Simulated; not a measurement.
## CuI under a change: 7 layers

Consider CuI in the zinc blende structure (space group F-43m, No. 216; a = 6.0793 Å). Axes: x, y, z lie along the cube axes.

Modification: a free-standing slab of 7 layers (14 atoms, 2 a layer) is cut normal to [110], with 15 Å of vacuum and the in-plane cell held at bulk.

Level of theory: DFT with PBE, PAW potentials and a 420 eV plane-wave cutoff, scalar-relativistic without spin-orbit coupling. k-mesh 8×6×1 (Γ-centred); smearing 0.05 eV (Fermi–Dirac), for the changed cell.

```json
[
 {"quantity": "layer's space group (with vacuum)", "base": "–", "changed": "Pmm2 (No. 25)", "shift": "–"},
 {"quantity": "shortest interatomic distance", "base": "263.2 pm", "changed": "254.2 pm", "shift": "-9.09 pm"},
 {"quantity": "band gap", "base": "1.10 eV", "changed": "1.41 eV", "shift": "+0.31 eV"},
 {"quantity": "gap character", "base": "–", "changed": "direct at Γ", "shift": "–"},
 {"quantity": "valence-band top at Γ (three highest levels, from the VBM)", "base": "0.00, 0.00, 0.00 eV", "changed": "0.00, -0.06, -0.15 eV", "shift": "–"},
 {"quantity": "excess energy per area of both faces (slab less bulk energy over the cell's area: twice a surface energy)", "base": "–", "changed": "0.16 J/m²", "shift": "–"},
 {"quantity": "thickness between the outermost nuclei", "base": "–", "changed": "13.17 Å", "shift": "–"},
 {"quantity": "change of the spacing d12 from its bulk value of 2.149 Å", "base": "–", "changed": "-14.0 %", "shift": "–"},
 {"quantity": "change of the spacing d23 from its bulk value of 2.149 Å", "base": "–", "changed": "+0.9 %", "shift": "–"}
]
```

Cost of the whole job for the changed cell (relaxation, final SCF and bands): about 30 core-minutes (a rough figure).

The excess energy carries the mismatch between the slab's and the bulk's meshes. Spin-orbit coupling, missing from the scalar runs, can matter with I. Stability against distortions was not tested. The final runs are not spin-polarised. k-point labels follow each cell's own Brillouin zone.
